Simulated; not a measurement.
A 16-atom cell of Zn(O,S) started in the wurtzite structure, site fractions O 0.250, S 0.750, short-range order -0.11 in the first shell of the mixed sites (0 is random, a negative value favours unlike neighbours), space group Pmc2_1 at the end, an ordered arrangement that its symmetry holds. The mixed sublattice has 8 sites.

The mixing enthalpy is taken against the end members in the wurtzite type (which need not be the stable form of ZnS), relaxed in the same cell and mesh.

Calculation: PBE (plane waves to 420 eV, PAW). Spin–orbit coupling is left out; PBE gaps are too small against experiment. Its k-point mesh 3×4×4, Fermi–Dirac width 0.01 eV.

```tsv
cell	energy at zero smearing (eV)	PBE gap (eV)
ZnO	-31094.767	0.743
ZnS	-33781.825	2.081
Zn4OS3	-33109.323	1.476
```

Task: Work out the mixing enthalpy per mixed site and the interaction parameter Ω of a regular solution, and the gap bowing b.

Result: With x = 6/8 of the second end member, ΔH = [-33109.323 − 2/8 × (-31094.767) − 6/8 × (-33781.825)] / 8 = 92 meV against the separate end members. Ω = ΔH / x(1 − x) = 492 meV. b = [0.250 × 0.743 + 0.750 × 2.081 − 1.476] / x(1 − x) = 1.4 eV, from this one cell.
